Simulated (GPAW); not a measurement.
GPAW run on Al2ZnTe4 (I-4, 7 atoms in the cell): self-consistent single point.

Method of the run: PBEsol, GPAW PAW datasets PBEsol (made by gpaw-setup) (plane waves; GPAW 25.7.0).

The change in words: lattice scaled by 0.98. Reference geometry:
```
CELL_PARAMETERS angstrom
     -3.06037     3.06037     6.03956
      3.06037    -3.06037     6.03956
      3.06037     3.06037    -6.03956
ATOMIC_POSITIONS crystal
  Al 0.25000 0.75000 0.50000
  Al 0.50000 0.50000 0.00000
  Zn 0.00000 0.00000 0.00000
  Te 0.62731 0.13188 0.02299
  Te 0.86812 0.89111 0.49543
  Te 0.10889 0.60432 0.97701
  Te 0.39568 0.37269 0.50457
```

Reference input (self-consistent single point, DFT PBEsol, plane waves, GPAW PAW datasets PBEsol (made by gpaw-setup)): mode = pw; ecut = 850 eV; xc = PBEsol; kpts = 3 3 3; mesh shift (steps) = 0 0 0; occupations.name = fixed-uniform; nbands = -6; convergence.density = 1e-05 e/electron; convergence.bands = -4; symmetry.symmorphic = false; symmetry.tolerance = 0.0005; maxiter = 120. This run's input differs from it in these lines:

```diff
@@ -5,5 +5,5 @@
 atoms = Atoms(['Al', 'Al', 'Zn', 'Te', 'Te', 'Te', 'Te'],
-              cell=[[-3.060368, 3.060368, 6.039564],
-                    [3.060368, -3.060368, 6.039564],
-                    [3.060368, 3.060368, -6.039564]],
+              cell=[[-2.999161, 2.999161, 5.918773],
+                    [2.999161, -2.999161, 5.918773],
+                    [2.999161, 2.999161, -5.918773]],
               scaled_positions=[[0.250000, 0.750000, 0.500000],
```

Output, abridged:

```
     iter     time        total  log10-change:
                         energy   eigst   dens
iter:   1 --:--:--   -26.995085   +0.58
iter:   2 --:--:--   -27.196635   -0.27  -1.10
iter:   3 --:--:--   -27.061692   -1.19  -1.12
iter:   4 --:--:--   -27.145516   -1.08  -1.22
iter:   5 --:--:--   -27.063107   -2.36  -1.57
iter:   6 --:--:--   -26.989511   -2.03  -1.80
iter:   7 --:--:--   -26.982721   -3.36  -2.12
iter:   8 --:--:--   -26.981071c  -3.46  -2.25
iter:   9 --:--:--   -26.980590c  -4.21  -2.72
iter:  10 --:--:--   -26.980422c  -4.34  -2.78
iter:  11 --:--:--   -26.980476c  -4.77  -3.10
iter:  12 --:--:--   -26.980445c  -5.70  -3.19
   [... 3 lines left out ...]
iter:  16 --:--:--   -26.980351c  -5.14  -3.45
iter:  17 --:--:--   -26.980352c  -5.98  -3.81
iter:  18 --:--:--   -26.980353c  -6.30  -3.82
iter:  19 --:--:--   -26.980352c  -7.33  -4.10
iter:  20 --:--:--   -26.980352c  -7.56c -4.17
iter:  21 --:--:--   -26.980352c  -8.45c -4.21
iter:  22 --:--:--   -26.980351c  -7.11  -4.26
iter:  23 --:--:--   -26.980351c  -8.04c -4.55
iter:  24 --:--:--   -26.980351c  -8.14c -4.58
iter:  25 --:--:--   -26.980351c  -8.27c -4.88
iter:  26 --:--:--   -26.980351c  -9.02c -5.11c
Converged after 26 iterations.

Dipole moment: (3.069566, -3.069566, 0.000000) |e|*Ang

Energy contributions relative to reference atoms: (reference = -800850.635377)

Kinetic:        +50.022866
Potential:      -46.524352
External:        +0.000000
XC:             -31.058744
Entropy (-ST):   +0.000000
Local:           +0.579878
SIC:             +0.000000
--------------------------
Free energy:    -26.980351
Extrapolated:   -26.980351

Showing only first 2 kpts
 Kpt  Band  Eigenvalues  Occupancy
  0    19      3.79024    2.00000
  0    20      3.79024    2.00000
  0    21      5.48202    0.00000
  0    22      5.82025    0.00000

  1    19      3.09724    2.00000
  1    20      3.64906    2.00000
  1    21      6.35084    0.00000
  1    22      6.48427    0.00000

Fermi level: 4.63613

Gap: 1.692 eV
Transition (v -> c):
   [... lines left out ...]
  1 Al    0.00000    0.00000    0.00000
  2 Zn    0.00000    0.00000    0.00000
  3 Te    0.03202    0.19412   -0.07327
  4 Te    0.19412   -0.03202    0.07327
  5 Te   -0.03202   -0.19412   -0.07327
  6 Te   -0.19412    0.03202    0.07327

Stress tensor:
    -0.000391     0.000000     0.000000
     0.000000    -0.000391     0.000000
     0.000000     0.000000     0.000498
Stress (GPa, Voigt): [-0.0626 -0.0626  0.0798  0.      0.      0.    ]
```

The run converged in 26 iterations. GPAW prints stress with tension positive. Against the reference run the free energy drops by 15.9 meV/atom, the pressure goes from -2.54 to 0.02 GPa, the largest force goes from 0.119 to 0.210 eV/Å and the gap on the mesh goes from 1.502 to 1.692 eV.

The starting cell comes from a database of computed structures (which also holds hypothetical and non-ambient phases and stackings), without a prior relaxation at this level. Its lattice was rescaled by a random factor within 2.5 % of one. For this run, on top of that: lattice scaled by 0.98. Spin-orbit coupling is off.

Cost on one core of a shared machine: roughly 2 min.
